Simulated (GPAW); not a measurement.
How a calculation on MnNi3 (Pm-3m, 4 atoms in the cell) responds to its settings

```
CELL_PARAMETERS angstrom
      3.59300     0.00000     0.00000
      0.00000     3.59300     0.00000
      0.00000     0.00000     3.59300
ATOMIC_POSITIONS crystal
  Ni 0.00000 0.50000 0.50000
  Ni 0.50000 0.00000 0.50000
  Ni 0.50000 0.50000 0.00000
  Mn 0.00000 0.00000 0.00000
```
Moments meant for the start (each program seeds them in its own way; μB, in the order of the atoms Ni Ni Ni Mn): 2.0 2.0 2.0 4.0.

Base run A: PBEsol, GPAW PAW datasets PBEsol (made by gpaw-setup) (GPAW), self-consistent single point.

Its settings: spinpol = true; mode = pw; ecut = 850 eV; xc = PBEsol; kpts = 6 6 6; mesh shift (steps) = 0 0 0; occupations.name = methfessel-paxton; occupations.width = 0.136 eV; occupations.order = 0; nbands = -8; convergence.density = 1e-05 e/electron; symmetry.symmorphic = false; symmetry.tolerance = 0.0005; maxiter = 120.

The starting cell comes from a database of published, mostly measured structures (it also holds non-ambient and calculated ones), without a prior relaxation at this level. The magnetic order is the one reached from the typed start; others were not searched systematically. In the base run, with a pressure of about -11 GPa the cell is away from its equilibrium volume at this level.

ΔF is the free energy per atom less that of run A. 

```json
[
 {"run": "A", "kpts, occupations.width": "6 6 6, 0.136 eV", "ΔF (meV/atom)": "0.00", "pressure (GPa)": "-11.32", "size of the net moment (μB/atom)": "1.19", "TS (meV/atom)": "9.4", "k-points": "20"},
 {"run": "B", "kpts, occupations.width": "4 4 4, 0.03 eV", "ΔF (meV/atom)": "15.8", "pressure (GPa)": "-9.98", "size of the net moment (μB/atom)": "1.37", "TS (meV/atom)": "1.0", "k-points": "10"},
 {"run": "C", "kpts, occupations.width": "4 4 4, 0.1 eV", "ΔF (meV/atom)": "13.1", "pressure (GPa)": "-10.09", "size of the net moment (μB/atom)": "1.36", "TS (meV/atom)": "5.2", "k-points": "10"},
 {"run": "D", "kpts, occupations.width": "4 4 4, 0.3 eV", "ΔF (meV/atom)": "-11.0", "pressure (GPa)": "-10.91", "size of the net moment (μB/atom)": "1.23", "TS (meV/atom)": "56.3", "k-points": "10"},
 {"run": "E", "kpts, occupations.width": "5 5 5, 0.03 eV", "ΔF (meV/atom)": "7.1", "pressure (GPa)": "-10.30", "size of the net moment (μB/atom)": "1.31", "TS (meV/atom)": "0.2", "k-points": "10"},
 {"run": "F", "kpts, occupations.width": "5 5 5, 0.1 eV", "ΔF (meV/atom)": "4.8", "pressure (GPa)": "-10.80", "size of the net moment (μB/atom)": "1.25", "TS (meV/atom)": "5.3", "k-points": "10"},
 {"run": "G", "kpts, occupations.width": "5 5 5, 0.3 eV", "ΔF (meV/atom)": "-18.8", "pressure (GPa)": "-11.28", "size of the net moment (μB/atom)": "1.15", "TS (meV/atom)": "53.9", "k-points": "10"},
 {"run": "H", "kpts, occupations.width": "6 6 6, 0.03 eV", "ΔF (meV/atom)": "3.5", "pressure (GPa)": "-11.23", "size of the net moment (μB/atom)": "1.20", "TS (meV/atom)": "0.1", "k-points": "20"},
 {"run": "I", "kpts, occupations.width": "6 6 6, 0.1 eV", "ΔF (meV/atom)": "2.0", "pressure (GPa)": "-11.28", "size of the net moment (μB/atom)": "1.19", "TS (meV/atom)": "4.4", "k-points": "20"},
 {"run": "J", "kpts, occupations.width": "6 6 6, 0.3 eV", "ΔF (meV/atom)": "-20.0", "pressure (GPa)": "-11.47", "size of the net moment (μB/atom)": "1.14", "TS (meV/atom)": "51.8", "k-points": "20"},
 {"run": "K", "kpts, occupations.width": "7 7 7, 0.03 eV", "ΔF (meV/atom)": "-1.18", "pressure (GPa)": "-11.12", "size of the net moment (μB/atom)": "1.23", "TS (meV/atom)": "0.4", "k-points": "20"},
 {"run": "L", "kpts, occupations.width": "7 7 7, 0.1 eV", "ΔF (meV/atom)": "-3.3", "pressure (GPa)": "-11.49", "size of the net moment (μB/atom)": "1.20", "TS (meV/atom)": "4.4", "k-points": "20"},
 {"run": "M", "kpts, occupations.width": "7 7 7, 0.3 eV", "ΔF (meV/atom)": "-23.0", "pressure (GPa)": "-11.65", "size of the net moment (μB/atom)": "1.13", "TS (meV/atom)": "48.0", "k-points": "20"}
]
```

Run D against A: The free energy goes down by 11.0 meV/atom, the pressure goes from -11.32 to -10.91 GPa and the size of the net moment goes from 1.19 to 1.23 μB/atom.

Run I against A: The free energy goes up by 2.0 meV/atom, the pressure moves little (-11.32 to -11.28 GPa) and the size of the net moment stays at 1.19 μB/atom.

Run F against A: The free energy rises by 4.8 meV/atom, the pressure goes from -11.32 to -10.80 GPa and the size of the net moment goes from 1.19 to 1.25 μB/atom.
